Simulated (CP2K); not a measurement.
Several settings converged on Pb (Fm-3m, 1 atom in the cell)

```
Pb
1.0
    3.48968     0.00000     0.00000
    1.74484     3.02215     0.00000
    1.74484     1.00738     2.84931
Pb
1
Direct
  0.00000   0.00000   0.00000
```

Base method: PBE, GPW, DZVP-MOLOPT-SR-GTH basis, GTH-PBE potentials (GTH_POTENTIALS) in CP2K.

Base settings: CUTOFF = 400 Ry; REL_CUTOFF = 60 Ry; SMEAR/METHOD = GAUSSIAN; SIGMA = 0.1 eV; KPOINTS/SCHEME = MONKHORST-PACK 4 4 4; GAMMA_CENTERED = T; XC_FUNCTIONAL = PBE; Pb/BASIS_SET = DZVP-MOLOPT-SR-GTH-q4; Pb/POTENTIAL = GTH-PBE-q4; METHOD = GPW.

**The setting basis**

Level: DFT PBE, GPW, GTH-PBE potentials, from GTH_POTENTIALS for the MOLOPT-SR-GTH sets and from POTENTIAL_UZH for the MOLOPT-PBE-GTH sets.

Moved along: ADDED_MOS, Pb/BASIS_SET, the potential file.

The second cell is the first with its lattice scaled by 0.98.

The mesh stays at the base's, so the ladder's end is converged at best in this setting alone.

The sets are ordered by size and need not be nested. They belong to two families, so a step from one family to the other shows more than the effect of basis size.

Only quantities that move along the ladder and can be compared are tabulated.

| basis (functions) | energy of the compressed cell less the first (meV/atom) | pressure (GPa) |
|---|---|---|
| SZV-MOLOPT-SR-GTH-q4 (4) | 78.25 | 5.01 |
| DZVP-MOLOPT-PBE-GTH-q4 (13) | 65.43 | 3.99 |
| DZVP-MOLOPT-SR-GTH-q4 (13) | 48.41 | 2.63 |
| TZVP-MOLOPT-PBE-GTH-q4 (17) | 58.27 | 3.36 |
| TZVP-MOLOPT-SR-GTH-q4 (17) | 45.65 | 2.40 |
| TZV2P-MOLOPT-SR-GTH-q4 (22) | 45.79 | 2.41 |
| TZV2P-MOLOPT-PBE-GTH-q4 (29) | 54.15 | 3.02 |

Coarsest basis (functions) that holds the energy of the compressed cell less the first within 2 meV/atom: not settled: the last two steps, which are of different families and potential files, differ by 8.4 meV/atom, over half the tolerance, so the ladder does not show it.

Coarsest basis (functions) that holds the pressure within 0.5 GPa: not settled: the last two steps, again of different families and potential files, differ by 0.61 GPa, over half the tolerance, so the ladder does not show it.

**The setting rel cutoff**

The second cell is the first with its lattice scaled by 0.98.

The mesh stays at the base's, so the ladder's end is converged at best in this setting alone.

Only quantities that move along the ladder and can be compared are tabulated.

```csv
REL_CUTOFF,free energy less the last step's (meV/atom),energy of the compressed cell less the first (meV/atom),pressure (GPa)
10 Ry,-7.33,-17.67,2.78
20 Ry,-0.58,48.60,2.65
30 Ry,0.00,48.42,2.63
40 Ry,0.00,48.40,2.63
50 Ry,0.00,48.40,2.63
60 Ry,0.00,48.41,2.63
80 Ry,0.00,48.41,2.63
100 Ry,0.00,48.41,2.63
```

Coarsest REL_CUTOFF that holds the free energy within 1 meV/atom of the last step, with all finer ones: 20 Ry; the step before is off by 7.3 meV/atom.

Coarsest REL_CUTOFF that holds the pressure within 0.1 GPa of the last step, with all finer ones: 20 Ry; the step before is off by 0.15 GPa.

Coarsest REL_CUTOFF that holds the energy of the compressed cell less the first within 2 meV/atom of the last step, with all finer ones: 20 Ry; the step before is off by 66 meV/atom.

On the base run: the starting cell has typed, rounded lattice constants, without a prior relaxation at this level. Its lattice was rescaled by up to half a per cent. Values carry the incompleteness of an atom-centred basis. Without a gap this mesh is coarse (it stands for a supercell whose shortest vector is 14 Å).
